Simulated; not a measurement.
Step 1 of the relaxation of N on the As site in zinc-blende InAs, charge 0: positions (Å) and forces (eV/Å). Level of theory: PBE, PAW (plane waves to 420 eV). 2×2×2 shifted k-points, no spin polarisation. The relaxation began from host sites, with small random moves. Other starts of this defect can end lower.

```
64
Lattice="12.3714 0.0000 0.0000 0.0000 0.0000 -12.3714 0.0000 12.3714 0.0000" Properties=species:S:1:pos:R:3:forces:R:3 pbc="T T T"
In    -0.0022     0.0076     0.0043    0.0472   -0.0383   -0.0611
In    -0.0305     3.1348    -3.0627    1.2388    0.7826    0.8040
In     3.0620     3.0444    -0.0173   -0.6683    1.2408   -0.8687
In     3.0969     0.0073    -3.0896   -0.0172    0.0120   -0.0764
N      1.5372     4.6360    -1.6056   -0.0701   -0.0118    0.2109
As     1.5471     1.5553    -4.6407   -0.0838    0.0930    0.2014
As     4.6465     1.5517    -1.5455    0.0090   -0.0492   -0.1084
As     4.6431     4.6467    -4.6359   -0.0596   -0.1030    0.0847
In     0.0272     6.1331    -0.0100    0.8893   -0.6971   -1.0666
In    -0.0083     9.2765    -3.0899    0.0471    0.0368   -0.0403
In     3.0847     9.2788    -0.0037    0.0245    0.0302    0.0458
In     3.1310     6.1984    -3.0483   -1.2247   -1.0269    0.5672
As     1.5548    10.8264    -1.5493   -0.0964    0.0397   -0.0009
As     1.5435     7.7306    -4.6309    0.0921   -0.0417    0.0824
As     4.6423     7.7403    -1.5444    0.0976    0.0705    0.2099
As     4.6372    10.8251    -4.6480    0.0032   -0.0003    0.1064
In    -0.0039     0.0039    -6.1786    0.0706   -0.0150   -0.0174
In    -0.0021     3.1012    -9.2812    0.0103   -0.0466    0.0284
In     3.0984     3.0881    -6.1805   -0.0491    0.0574   -0.0035
In     3.1015    -0.0006    -9.2808   -0.0390    0.0073    0.0854
As     1.5383     4.6363    -7.7297    0.0918    0.0417    0.0016
As     1.5524     1.5518   -10.8290   -0.2055   -0.0906    0.1160
As     4.6415     1.5444    -7.7236    0.0064    0.0123   -0.0669
As     4.6316     4.6418   -10.8288   -0.0793   -0.1090   -0.1767
In     0.0009     6.1926    -6.1800    0.0039   -0.0121   -0.0146
In    -0.0031     9.2723    -9.2843    0.0264    0.0531    0.0268
In     3.0918     9.2862    -6.1903    0.0056   -0.1287    0.0473
In     3.1001     6.1840    -9.2835   -0.0821    0.0225    0.0386
As     1.5492    10.8174    -7.7282   -0.0720    0.0947   -0.0823
As     1.5479     7.7403   -10.8283    0.0287   -0.1887   -0.0646
As     4.6417     7.7245    -7.7280   -0.0126    0.0605   -0.0232
As     4.6335    10.8240   -10.8181    0.0630   -0.0625   -0.0694
In     6.1825    -0.0084    -0.0010    0.0194    0.0281    0.0679
In     6.1946     3.0924    -3.0942   -0.0481    0.0233   -0.0455
In     9.2773     3.0974     0.0077   -0.0093   -0.0729   -0.0051
In     9.2811    -0.0070    -3.0978   -0.0395    0.0779   -0.0639
As     7.7368     4.6337    -1.5516   -0.0177    0.0275    0.0551
As     7.7334     1.5512    -4.6468   -0.0198   -0.1102    0.0614
As    10.8168     1.5434    -1.5486    0.0258    0.0553    0.1175
As    10.8224     4.6456    -4.6334   -0.0394    0.0814   -0.0746
In     6.1880     6.1822    -0.0080   -0.0007   -0.0187    0.0665
In     6.1854     9.2861    -3.0881    0.0395   -0.0049   -0.1333
In     9.2776     9.2742    -0.0078    0.0361    0.0026    0.0930
In     9.2707     6.1818    -3.0950    0.0295    0.1029   -0.0095
As     7.7399    10.8289    -1.5485   -0.0632   -0.0162    0.0229
As     7.7292     7.7325    -4.6478   -0.0305    0.0010    0.0577
As    10.8226     7.7378    -1.5530    0.0851   -0.2189    0.0672
As    10.8175    10.8279    -4.6435    0.0640   -0.0240    0.0270
In     6.1813    -0.0078    -6.1846    0.0536    0.0278   -0.0169
In     6.1830     3.0869    -9.2847   -0.0142    0.0234    0.0277
In     9.2792     3.0873    -6.1786    0.0701    0.0148   -0.0592
In     9.2807    -0.0069    -9.2732    0.0279    0.0155   -0.0224
As     7.7365     4.6316    -7.7302   -0.0077    0.0225   -0.0418
As     7.7329     1.5401   -10.8186   -0.0024   -0.0096   -0.0542
As    10.8326     1.5417    -7.7327   -0.0469    0.0370   -0.0088
As    10.8195     4.6412   -10.8181    0.0506   -0.0811   -0.0801
In     6.1815     6.1778    -6.1871    0.0598    0.0445   -0.0141
In     6.1935     9.2751    -9.2756   -0.1114   -0.0097    0.0167
In     9.2745     9.2861    -6.1830    0.0077   -0.0567   -0.0634
In     9.2761     6.1904    -9.2858   -0.0139    0.0226    0.1082
As     7.7275    10.8215    -7.7390    0.0288    0.0340    0.0635
As     7.7278     7.7341   -10.8173    0.0209   -0.0108   -0.1296
As    10.8286     7.7367    -7.7389   -0.0655   -0.0238    0.0644
As    10.8336    10.8258   -10.8272   -0.0845   -0.0179   -0.0096
```

The cell's energy here lies 1.53 eV above the relaxed end, reached after 6 steps.
